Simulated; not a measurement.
We look at the energy of the reaction as written. Reaction: 2 cell B → cell A + Ti (hcp). Negative: the products are lower in energy.

Cell A: a cell of composition Ti47N48, 4.89 g/cm³, strained in plane, with a, b and their angle held at those of TiN (rock salt, Fm-3m); metallic (partly filled levels) with PBE; spin state with PBE: run without spin, k-point mesh 4×3×1.
```yaml
crystal:
  lattice:
    - [6.00621, 0.00000, 0.00000]
    - [0.00000, 7.35593, -0.04639]
    - [0.00000, -0.13900, 22.47134]
  atoms:
    - { symbol: Ti, position: [0.99988, 0.39147, 0.10413] }
    - { symbol: N, position: [0.25000, 0.55817, 0.14480] }
    - { symbol: Ti, position: [0.25000, 0.05384, 0.14613] }
    - { symbol: N, position: [0.99985, 0.89157, 0.10561] }
    - { symbol: Ti, position: [0.25000, 0.71279, 0.07036] }
    - { symbol: Ti, position: [0.25000, 0.39514, 0.22176] }
    - { symbol: N, position: [0.99995, 0.56033, 0.03294] }
    - { symbol: N, position: [0.00017, 0.22340, 0.18470] }
    - { symbol: Ti, position: [0.00054, 0.07247, 0.03308] }
    - { symbol: Ti, position: [0.99962, 0.72848, 0.18253] }
    - { symbol: N, position: [0.25000, 0.21812, 0.06952] }
    - { symbol: N, position: [0.25000, 0.89126, 0.22366] }
    - { symbol: Ti, position: [0.99922, 0.39870, 0.33701] }
    - { symbol: N, position: [0.25000, 0.56333, 0.37817] }
    - { symbol: Ti, position: [0.25000, 0.06865, 0.38022] }
    - { symbol: N, position: [0.99952, 0.89575, 0.33895] }
    - { symbol: Ti, position: [0.25000, 0.72266, 0.30099] }
    - { symbol: Ti, position: [0.25000, 0.38928, 0.44843] }
    - { symbol: N, position: [0.00030, 0.56163, 0.26007] }
    - { symbol: N, position: [0.00068, 0.23623, 0.41560] }
    - { symbol: Ti, position: [0.99994, 0.06045, 0.26218] }
    - { symbol: Ti, position: [0.00588, 0.75333, 0.41513] }
    - { symbol: N, position: [0.25000, 0.22772, 0.29945] }
    - { symbol: N, position: [0.25000, 0.88825, 0.44532] }
    - { symbol: Ti, position: [0.25000, 0.62059, 0.60012] }
    - { symbol: N, position: [0.00349, 0.43689, 0.64492] }
    - { symbol: Ti, position: [0.00540, 0.93978, 0.64360] }
    - { symbol: N, position: [0.25000, 0.10679, 0.60829] }
    - { symbol: Ti, position: [0.00668, 0.27733, 0.57362] }
    - { symbol: Ti, position: [0.99948, 0.60515, 0.72119] }
    - { symbol: N, position: [0.25000, 0.41691, 0.53345] }
    - { symbol: N, position: [0.25000, 0.77120, 0.68281] }
    - { symbol: Ti, position: [0.25000, 0.27506, 0.68615] }
    - { symbol: N, position: [0.98652, 0.76393, 0.57140] }
    - { symbol: N, position: [0.00050, 0.10599, 0.72351] }
    - { symbol: Ti, position: [0.25000, 0.60544, 0.83684] }
    - { symbol: N, position: [0.00040, 0.44789, 0.88027] }
    - { symbol: Ti, position: [0.00034, 0.93654, 0.87763] }
    - { symbol: N, position: [0.25000, 0.11106, 0.83846] }
    - { symbol: Ti, position: [0.99883, 0.28232, 0.80063] }
    - { symbol: Ti, position: [0.00064, 0.63406, 0.95036] }
    - { symbol: N, position: [0.25000, 0.44198, 0.76095] }
    - { symbol: N, position: [0.25000, 0.77846, 0.91375] }
    - { symbol: Ti, position: [0.25000, 0.94459, 0.76052] }
    - { symbol: Ti, position: [0.25000, 0.26170, 0.91295] }
    - { symbol: N, position: [0.99989, 0.77468, 0.79858] }
    - { symbol: N, position: [0.99982, 0.12325, 0.94875] }
    - { symbol: Ti, position: [0.50012, 0.39147, 0.10413] }
    - { symbol: N, position: [0.75000, 0.55807, 0.14491] }
    - { symbol: Ti, position: [0.75000, 0.05326, 0.14565] }
    - { symbol: N, position: [0.50015, 0.89157, 0.10561] }
    - { symbol: Ti, position: [0.75000, 0.71232, 0.07009] }
    - { symbol: Ti, position: [0.75000, 0.39216, 0.22246] }
    - { symbol: N, position: [0.50005, 0.56033, 0.03294] }
    - { symbol: N, position: [0.49983, 0.22340, 0.18470] }
    - { symbol: Ti, position: [0.49946, 0.07247, 0.03308] }
    - { symbol: Ti, position: [0.50038, 0.72848, 0.18253] }
    - { symbol: N, position: [0.75000, 0.21797, 0.06948] }
    - { symbol: N, position: [0.75000, 0.89191, 0.22382] }
    - { symbol: Ti, position: [0.50078, 0.39870, 0.33701] }
    - { symbol: N, position: [0.75000, 0.56256, 0.37898] }
    - { symbol: Ti, position: [0.75000, 0.07116, 0.37827] }
    - { symbol: N, position: [0.50048, 0.89575, 0.33895] }
    - { symbol: Ti, position: [0.75000, 0.72050, 0.30145] }
    - { symbol: Ti, position: [0.75000, 0.38785, 0.44963] }
    - { symbol: N, position: [0.49970, 0.56163, 0.26007] }
    - { symbol: N, position: [0.49932, 0.23623, 0.41560] }
    - { symbol: Ti, position: [0.50006, 0.06045, 0.26218] }
    - { symbol: Ti, position: [0.49412, 0.75333, 0.41513] }
    - { symbol: N, position: [0.75000, 0.22858, 0.29942] }
    - { symbol: N, position: [0.75000, 0.88963, 0.45002] }
    - { symbol: Ti, position: [0.75000, 0.59029, 0.60723] }
    - { symbol: N, position: [0.49651, 0.43689, 0.64492] }
    - { symbol: Ti, position: [0.49460, 0.93978, 0.64360] }
    - { symbol: N, position: [0.75000, 0.09449, 0.60320] }
    - { symbol: Ti, position: [0.49332, 0.27733, 0.57362] }
    - { symbol: Ti, position: [0.50052, 0.60515, 0.72119] }
    - { symbol: N, position: [0.75000, 0.41774, 0.53421] }
    - { symbol: N, position: [0.75000, 0.77467, 0.68481] }
    - { symbol: Ti, position: [0.75000, 0.89829, 0.53644] }
    - { symbol: Ti, position: [0.75000, 0.26199, 0.68348] }
    - { symbol: N, position: [0.51348, 0.76393, 0.57140] }
    - { symbol: N, position: [0.49950, 0.10599, 0.72351] }
    - { symbol: Ti, position: [0.75000, 0.60763, 0.83823] }
    - { symbol: N, position: [0.49960, 0.44789, 0.88027] }
    - { symbol: Ti, position: [0.49966, 0.93654, 0.87763] }
    - { symbol: N, position: [0.75000, 0.11090, 0.83865] }
    - { symbol: Ti, position: [0.50117, 0.28232, 0.80063] }
    - { symbol: Ti, position: [0.49936, 0.63406, 0.95036] }
    - { symbol: N, position: [0.75000, 0.44009, 0.76003] }
    - { symbol: N, position: [0.75000, 0.77931, 0.91423] }
    - { symbol: Ti, position: [0.75000, 0.94238, 0.76134] }
    - { symbol: Ti, position: [0.75000, 0.26188, 0.91292] }
    - { symbol: N, position: [0.50011, 0.77468, 0.79858] }
    - { symbol: N, position: [0.50018, 0.12325, 0.94875] }
```

Cell B: a cell of composition Ti24N24, 4.95 g/cm³, strained in plane, with a, b and their angle held at those of TiN (rock salt, Fm-3m); metallic (partly filled levels) with PBE; spin state with PBE: run without spin, k-point mesh 7×3×1.
```
CELL_PARAMETERS angstrom
      3.00310     0.00000     0.00000
      0.00000     7.35607     0.00000
      0.00000     0.00000    22.53490
ATOMIC_POSITIONS crystal
  Ti 0.00000 0.41399 0.10621
  N  0.50000 0.58418 0.14498
  Ti 0.50000 0.08046 0.14676
  N  0.00000 0.91884 0.10523
  Ti 0.50000 0.73603 0.07106
  Ti 0.50000 0.41720 0.22201
  N  0.00000 0.59315 0.03432
  N  0.00000 0.24974 0.18476
  Ti 0.00000 0.10158 0.03494
  Ti 0.00000 0.75459 0.18326
  N  0.50000 0.24745 0.06943
  N  0.50000 0.91539 0.22356
  Ti 0.00000 0.41950 0.33690
  N  0.50000 0.58113 0.37844
  Ti 0.50000 0.08598 0.37745
  N  0.00000 0.91580 0.33869
  Ti 0.50000 0.74540 0.30040
  Ti 0.50000 0.39838 0.44873
  N  0.00000 0.58458 0.26010
  N  0.00000 0.25252 0.41424
  Ti 0.00000 0.08277 0.26165
  Ti 0.00000 0.76394 0.41261
  N  0.50000 0.25023 0.29890
  N  0.50000 0.90681 0.44935
  Ti 0.50000 0.58601 0.60621
  N  0.00000 0.41582 0.64498
  Ti 0.00000 0.91954 0.64676
  N  0.50000 0.08116 0.60523
  Ti 0.00000 0.26397 0.57106
  Ti 0.00000 0.58280 0.72201
  N  0.50000 0.40685 0.53432
  N  0.50000 0.75026 0.68476
  Ti 0.50000 0.89842 0.53494
  Ti 0.50000 0.24541 0.68326
  N  0.00000 0.75255 0.56943
  N  0.00000 0.08461 0.72356
  Ti 0.50000 0.58050 0.83690
  N  0.00000 0.41887 0.87844
  Ti 0.00000 0.91402 0.87745
  N  0.50000 0.08420 0.83869
  Ti 0.00000 0.25460 0.80040
  Ti 0.00000 0.60162 0.94873
  N  0.50000 0.41542 0.76010
  N  0.50000 0.74748 0.91424
  Ti 0.50000 0.91723 0.76165
  Ti 0.50000 0.23606 0.91261
  N  0.00000 0.74977 0.79890
  N  0.00000 0.09319 0.94935
```

Reference: Ti (hcp, P6₃/mmc), 2 atoms in the cell; spin state with PBE: run without spin, k-point mesh 24×24×14 on the run's own vectors. Conventional cell: a = b = 2.9399 Å, c = 4.6538 Å, α = β = 90.00°, γ = 120.00°.

Plane-wave PAW calculations with the program, its default PAW set, cutoff 420 eV, 500 eV for r2SCAN. The structures are at rest with PBE, within the held lattices; other levels are single points on them. Neutral cells; Fermi-Dirac smearing of at most 0.10 eV in the solids, energies taken to zero width. The lattices are those relaxed with PBE or held as stated, so at other levels the solids can be strained, which adds to the spread. Larger cells are relaxed from a start prepared with the learned potential CHGNet, on a coarser mesh till forces fall under 0.03 eV/Å, which some starts already meet. A dispersion term (D3(BJ), or D4 for r2SCAN) was computed beside these levels and is taken off wherever the name lacks it. The PAW files were made for PBE and serve at the other functionals too. Space groups of crystals are read within 0.01 Å. Static lattices, no vibrational contributions. No structure search was made; lower ones may exist. No correction for cell size. The cells' k-point meshes differ in density, so the last digit is unsettled. Cell A has symmetry Pm within 0.02 Å and got no random move, so less symmetric positions, which may lie lower, weren't tried. Cell B has symmetry Pnma within 0.02 Å and got no random move, so less symmetric positions, which may lie lower, weren't tried.

Question: What is the computed value (r2SCAN)?

Answer: 3.12 eV, for 2 cell B → cell A + Ti (hcp).

Question: List the value at the remaining levels and say how far they part.

Answer: 
```tsv
Functional	value (eV)	less r2SCAN
PBE	3.01	-0.11
```

The levels shown span 0.11 eV, from PBE (3.01) to r2SCAN (3.12).
